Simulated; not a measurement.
Time series of an NVE run of composition SiGe, cell Si32Ge32, brought to this temperature after a much hotter stage, at a temperature that wasn't checked against the liquidus, so perhaps supercooled [in the run: it was liquid; density 3.96 g/cm³]. The numbers are results of PBE (plane waves, PAW), not measurements. Free energies are counted from the first row's. On the run's last frame a denser k-mesh moved the forces by 0.101 eV/Å rms, the static pressure by 0.13 GPa and the free energy by 15 meV/atom, which is about how far such values are converged.

```json
[
 {"t (fs)": "0.0", "F − F0 (eV)": "0.000", "E_kin (eV)": "11.614", "P (GPa)": "0.09"},
 {"t (fs)": "210.0", "F − F0 (eV)": "1.830", "E_kin (eV)": "9.783", "P (GPa)": "0.83"},
 {"t (fs)": "420.0", "F − F0 (eV)": "0.887", "E_kin (eV)": "10.727", "P (GPa)": "-0.35"},
 {"t (fs)": "630.0", "F − F0 (eV)": "1.120", "E_kin (eV)": "10.497", "P (GPa)": "-0.48"},
 {"t (fs)": "840.0", "F − F0 (eV)": "0.038", "E_kin (eV)": "11.577", "P (GPa)": "0.04"},
 {"t (fs)": "1050.0", "F − F0 (eV)": "1.737", "E_kin (eV)": "9.880", "P (GPa)": "0.25"},
 {"t (fs)": "1260.0", "F − F0 (eV)": "0.183", "E_kin (eV)": "11.428", "P (GPa)": "-0.24"},
 {"t (fs)": "1470.0", "F − F0 (eV)": "0.979", "E_kin (eV)": "10.635", "P (GPa)": "0.57"},
 {"t (fs)": "1680.0", "F − F0 (eV)": "0.931", "E_kin (eV)": "10.681", "P (GPa)": "-0.30"},
 {"t (fs)": "1890.0", "F − F0 (eV)": "-0.548", "E_kin (eV)": "12.162", "P (GPa)": "-0.03"},
 {"t (fs)": "2100.0", "F − F0 (eV)": "0.275", "E_kin (eV)": "11.340", "P (GPa)": "-0.59"},
 {"t (fs)": "2310.0", "F − F0 (eV)": "0.982", "E_kin (eV)": "10.633", "P (GPa)": "-0.60"},
 {"t (fs)": "2520.0", "F − F0 (eV)": "1.654", "E_kin (eV)": "9.958", "P (GPa)": "-0.08"},
 {"t (fs)": "2730.0", "F − F0 (eV)": "2.359", "E_kin (eV)": "9.257", "P (GPa)": "-0.26"},
 {"t (fs)": "2940.0", "F − F0 (eV)": "0.482", "E_kin (eV)": "11.133", "P (GPa)": "-0.56"},
 {"t (fs)": "3150.0", "F − F0 (eV)": "0.066", "E_kin (eV)": "11.546", "P (GPa)": "0.81"},
 {"t (fs)": "3360.0", "F − F0 (eV)": "1.284", "E_kin (eV)": "10.332", "P (GPa)": "0.28"},
 {"t (fs)": "3570.0", "F − F0 (eV)": "1.853", "E_kin (eV)": "9.764", "P (GPa)": "-0.28"},
 {"t (fs)": "3780.0", "F − F0 (eV)": "0.036", "E_kin (eV)": "11.575", "P (GPa)": "-0.27"},
 {"t (fs)": "3990.0", "F − F0 (eV)": "1.954", "E_kin (eV)": "9.662", "P (GPa)": "0.07"},
 {"t (fs)": "4200.0", "F − F0 (eV)": "-0.053", "E_kin (eV)": "11.664", "P (GPa)": "-0.18"},
 {"t (fs)": "4410.0", "F − F0 (eV)": "1.048", "E_kin (eV)": "10.567", "P (GPa)": "-0.73"},
 {"t (fs)": "4620.0", "F − F0 (eV)": "1.309", "E_kin (eV)": "10.306", "P (GPa)": "-1.14"},
 {"t (fs)": "4830.0", "F − F0 (eV)": "1.227", "E_kin (eV)": "10.386", "P (GPa)": "0.42"},
 {"t (fs)": "5040.0", "F − F0 (eV)": "1.917", "E_kin (eV)": "9.696", "P (GPa)": "0.30"},
 {"t (fs)": "5250.0", "F − F0 (eV)": "-0.597", "E_kin (eV)": "12.210", "P (GPa)": "-1.30"},
 {"t (fs)": "5460.0", "F − F0 (eV)": "1.088", "E_kin (eV)": "10.528", "P (GPa)": "0.36"},
 {"t (fs)": "5670.0", "F − F0 (eV)": "0.353", "E_kin (eV)": "11.262", "P (GPa)": "-0.23"},
 {"t (fs)": "5880.0", "F − F0 (eV)": "-0.076", "E_kin (eV)": "11.685", "P (GPa)": "0.03"},
 {"t (fs)": "6090.0", "F − F0 (eV)": "0.985", "E_kin (eV)": "10.632", "P (GPa)": "-0.90"},
 {"t (fs)": "6300.0", "F − F0 (eV)": "1.380", "E_kin (eV)": "10.236", "P (GPa)": "-0.16"}
]
```

**Question.** Estimate the mean temperature and pressure of the run and judge its energy conservation.

**Answer.** With 3N − 3 = 189 degrees of freedom, T = 2⟨E_kin⟩/((3N − 3)k_B) = 1311 ± 11 K over all steps; mean pressure -0.15 ± 0.05 GPa; F + E_kin drifts by 0.00 meV/atom per ps, negligible against the kinetic energy.
